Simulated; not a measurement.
A 32-atom cell of Rh vacancy + H interstitial in fcc Rh, charge 0, off equilibrium (a step of a relaxation). Computed with PBE, PAW (plane waves to 420 eV). 6×6×6 shifted k-points, no spin polarisation. The relaxation began from host sites. No random moves were made, so the site's symmetry is held. Other starts of this defect can end lower.

```
32
Lattice="7.660 0.000 0.000 0.000 7.660 0.000 0.000 0.000 7.660" Properties=species:S:1:pos:R:3 pbc="T T T"
Rh     0.000     1.915     1.915
Rh     1.915     0.000     1.915
Rh     1.915     1.915     0.000
Rh     0.000     0.000     3.830
Rh     0.000     1.915     5.745
Rh     1.915     0.000     5.745
Rh     1.915     1.915     3.830
Rh     0.000     3.830     0.000
Rh     0.000     5.745     1.915
Rh     1.915     3.830     1.915
Rh     1.915     5.745     0.000
Rh     0.000     3.830     3.830
Rh     0.000     5.745     5.745
Rh     1.915     3.830     5.745
Rh     1.915     5.745     3.830
Rh     3.830     0.000     0.000
Rh     3.830     1.915     1.915
Rh     5.745     0.000     1.915
Rh     5.745     1.915     0.000
Rh     3.830     0.000     3.830
Rh     3.830     1.915     5.745
Rh     5.745     0.000     5.745
Rh     5.745     1.915     3.830
Rh     3.830     3.830     0.000
Rh     3.830     5.745     1.915
Rh     5.745     3.830     1.915
Rh     5.745     5.745     0.000
Rh     3.830     3.830     3.830
Rh     3.830     5.745     5.745
Rh     5.745     3.830     5.745
Rh     5.745     5.745     3.830
H      1.436     0.000     0.000
```

**Question.** Which atoms (counted from 1) feel the largest forces, and how much energy is released by the end of this relaxation?

**Answer.** 
```tsv
atom	Fx	Fy	Fz	size (eV/Å)
Rh16	0.41	0.00	0.00	0.41
Rh2	-0.24	0.00	-0.05	0.24
Rh6	-0.24	0.00	0.05	0.24
Rh3	-0.24	-0.05	0.00	0.24
Rh11	-0.24	0.05	0.00	0.24
```
Relaxation lowers the energy by 0.029 eV.
